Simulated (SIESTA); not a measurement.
SIESTA run on MnF2 (P4_2/mnm, 6 atoms in the cell): self-consistent single point.

Method of the run: GGA PBE+U, numerical atomic orbitals DZP, PseudoDojo PBE standard norm-conserving potentials (rewritten from UPF to PSML) (SIESTA).

```yaml
crystal:
  lattice:
    - [4.92082, 0.00000, 0.00000]
    - [0.00000, 4.92082, 0.00000]
    - [0.00000, 0.00000, 3.34287]
  atoms:
    - { symbol: Mn, position: [0.50000, 0.50000, 0.50000], spin: 4.0 }
    - { symbol: Mn, position: [0.00000, 0.00000, 0.00000], spin: 4.0 }
    - { symbol: F, position: [0.69517, 0.69517, 0.00000] }
    - { symbol: F, position: [0.30483, 0.30483, 0.00000] }
    - { symbol: F, position: [0.80483, 0.19517, 0.50000] }
    - { symbol: F, position: [0.19517, 0.80483, 0.50000] }
```
(The spins are starting values, not results.)

Reference input (self-consistent single point, DFT, GGA PBE, numerical atomic orbitals DZP, PseudoDojo PBE standard norm-conserving potentials (rewritten from UPF to PSML)): XC.functional = GGA; XC.authors = PBE; potentials = PseudoDojo PBE standard; PAO.BasisSize = DZP; PAO.EnergyShift = 0.01 Ry; MeshCutoff = 350 Ry; kgrid.MonkhorstPack = 4 4 5; OccupationFunction = FD; ElectronicTemperature = 50 meV; Spin = polarized; DM.InitSpin = [1 +4.00, 2 +4.00, 3 +0.00, 4 +0.00, 5 +0.00, 6 +0.00]; MaxSCFIterations = 150. This run's input differs from it in these lines:

```diff
@@ -47,2 +47,11 @@
 %endblock DM.InitSpin
+DFTU.ProjectorGenerationMethod 2
+DFTU.CutoffNorm              0.9
+DFTU.FirstIteration          true
+%block DFTU.proj
+  Mn 1
+  n=3 2
+  7.00 0.00
+  0.00 0.00
+%endblock DFTU.proj
```

Output, abridged:

```
        iscf     Eharris(eV)        E_KS(eV)     FreeEng(eV)     dDmax    Ef(eV) dHmax(eV)
   scf:    1    -8627.665527    -8606.299213    -8606.299218  0.827695 -2.591863  8.351560
     spin moment: {S} , |S| = {        0.0        0.0   10.00000 }    10.00000
   scf:    2    -8609.043749    -8607.700037    -8607.700037  0.066889 -2.830650  6.579612
     spin moment: {S} , |S| = {        0.0        0.0   10.00000 }    10.00000
   scf:    3    -8610.214728    -8609.490041    -8609.490041  0.195219 -3.611494  1.167021
     spin moment: {S} , |S| = {        0.0        0.0   10.00000 }    10.00000
   [... lines left out ...]
     spin moment: {S} , |S| = {        0.0        0.0   10.00000 }    10.00000
hubbard_term: recalculating local occupations   13
hubbard_term: maximum change in local occup.    0.000287
   scf:   18    -8609.757167    -8609.757166    -8609.757166  0.000044 -3.930904  0.001887
     spin moment: {S} , |S| = {        0.0        0.0   10.00000 }    10.00000
hubbard_term: recalculating local occupations   14
hubbard_term: maximum change in local occup.    0.000286
   scf:   19    -8609.757184    -8609.757184    -8609.757184  0.000045 -3.930823  0.000349
     spin moment: {S} , |S| = {        0.0        0.0   10.00000 }    10.00000
SCF Convergence by DM+H criterion
max |DM_out - DM_in|         :     0.0000447785
max |H_out - H_in|      (eV) :     0.0003487751
DFT+U population converged by dTol_pop criteria:
max |pop(DFT+U)_i - pop(DFT+U)_j|:     0.0002858833
SCF cycle converged after 19 iterations

Using DM_out to compute the final energy and forces
hubbard_term: recalculating local occupations   15
hubbard_term: maximum change in local occup.    0.000286
hubbard_term: recalculating Hamiltonian and forces

siesta: E_KS(eV) =            -8609.7640

siesta: E_KS - E_eggbox =     -8609.7640

siesta: Atomic forces (eV/Ang):
     1    0.000000    0.000000    0.000000
     2   -0.000000   -0.000000    0.000000
     3   -0.025522   -0.025522   -0.000000
     4    0.025522    0.025522   -0.000000
     5    0.025522   -0.025522   -0.000000
   [... lines left out ...]
siesta: FreeEng =     -8609.764021
siesta: Cell volume =         80.945740 Ang**3
siesta:         -10.96816136        -11.33162575  kBar
   [... lines left out ...]

mulliken: Qtot =       24.000

Mulliken Atomic Populations:
Atom #   charge [q] valence [e]      Sz [e]  Species
     1     0.822104   14.177896    4.957308  Mn
     2     0.822104   14.177896    4.957308  Mn
     3    -0.411052    7.411052    0.021346  F
     4    -0.411052    7.411052    0.021346  F
     5    -0.411052    7.411052    0.021346  F
     6    -0.411052    7.411052    0.021346  F
 Total    -0.000000               10.000000
```

The run converged in 19 iterations. Against the reference run the pressure goes from -3.34 to -1.10 GPa, the largest force stays at 0.036 eV/Å, the gap on the mesh goes from 1.498 to 3.407 eV and the size of the net moment stays at 1.67 μB/atom.

The starting cell comes from a database of computed structures (which also holds hypothetical and non-ambient phases and stackings), without a prior relaxation at this level. Its lattice was rescaled by a random factor within 2.5 % of one. Both runs are ferromagnetic, as set by the typed start, whereas the ground state of rutile MnF2 is antiferromagnetic; the gaps and pressures here belong to the ferromagnetic state. With U or open f shells several self-consistent states can exist. Values carry the incompleteness of an atom-centred basis.

Cost on one core of a shared machine: roughly 50 s.
